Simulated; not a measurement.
The starting structures come from a database of crystals and need not be the phases stable at ambient conditions.

 Where the default PAW files enter, the runs use the earlier of the program's two default sets.

Input:

```
CELL_PARAMETERS angstrom
      3.80954     0.00000     0.00000
     -1.90477     3.29916     0.00000
      0.00000     0.00000    43.62733
ATOMIC_POSITIONS crystal
  Zn 0.00000 0.00000 0.14290
  Zn 0.66667 0.33333 0.07150
  Zn 0.00000 0.00000 0.57140
  Zn 0.00000 0.00000 0.78570
  Zn 0.33333 0.66667 0.71430
  Zn 0.33333 0.66667 0.28570
  Zn 0.66667 0.33333 0.21440
  Zn 0.66667 0.33333 0.64300
  Zn 0.33333 0.66667 0.42860
  Zn 0.00000 0.00000 0.92860
  Zn 0.66667 0.33333 0.49990
  Zn 0.00000 0.00000 0.35720
  Zn 0.33333 0.66667 0.00010
  Zn 0.33333 0.66667 0.85720
  S  0.33333 0.66667 0.76780
  S  0.00000 0.00000 0.98220
  S  0.00000 0.00000 0.19650
  S  0.66667 0.33333 0.69640
  S  0.33333 0.66667 0.91070
  S  0.33333 0.66667 0.48210
  S  0.00000 0.00000 0.41080
  S  0.33333 0.66667 0.33920
  S  0.66667 0.33333 0.55340
  S  0.00000 0.00000 0.83930
  S  0.33333 0.66667 0.05360
  S  0.66667 0.33333 0.26780
  S  0.00000 0.00000 0.62500
  S  0.66667 0.33333 0.12500
```

Space group of this cell: P3m1. The cell is taken as given.

The numbers are results of r2SCAN (plane waves, PAW), not measurements.

The current runs along the normal of the first two printed vectors; no spin-orbit coupling. Scaled by the factor s: the length along the current (ions clamped). Meshes 12×12×1 and 12×12 across the current in all rows.

| s | mean pressure (GPa) | slowest mid-gap decay constant κ (1/Å) |
|---|---|---|
| 0.97 | 2.7 | 0.184 |
| 1.00 | 0.0 | 0.174 |
| 1.03 | -2.1 | ? |

Q: Take the slope of the slowest mid-gap decay constant κ against ln s from the two given rows, extrapolate to s = 1.03, and say what the run there gives.

A: Slope = (0.184 − 0.174) / ln 0.97 = -0.328 1/Å. The line gives 0.174 + (-0.328) × ln 1.03 = 0.164 1/Å. The run gives 0.164 1/Å, as the line does.
